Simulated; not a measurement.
# A computed series for NaI: response to strain

The reference is NaI in the rock salt structure (space group Fm-3m, No. 225).

```xyz
2
Lattice="0.0000 3.2011 3.2011 3.2011 0.0000 3.2011 3.2011 3.2011 0.0000" Properties=species:S:1:pos:R:3 pbc="T T T"
Na     0.0000     0.0000     0.0000
I      3.2011     3.2011     3.2011
```

Cartesian axes are those of the cell as printed.

Strains are applied to the cell and any free atomic positions relax; under biaxial strain the out-of-plane vector relaxes too.

The values are results of PBEsol (PAW, spin-orbit coupling left out), not measurements.

Notes on the quantities. energy relative to the base: free energy F.

| biaxial strain, plane normal [111], relaxed out of plane (%) | energy relative to the base (meV/atom) |
|---|---|
| 0 | 0.0 |
| 0.42 | 0.1 |
| 0.83 | ? |
| 1.25 | 0.8 |
| 1.67 | 1.4 |
| 2.08 | 2.2 |
| 2.5 | 3.2 |

### Question
Fit ΔE = Aε² + Bε³ (ε in %) to the rows shown and predict the withheld row.

### Answer
Least squares on the printed values gives A = 0.496 and B = 0.0064 meV/atom (largest residual 0.0 meV/atom). B is too small to be told from the rounding of the energies, so not even its sign is fixed. The fit predicts 0.3 meV/atom, and the run gives 0.4 meV/atom, in agreement.

Whether these cells are dynamically stable was not tested.
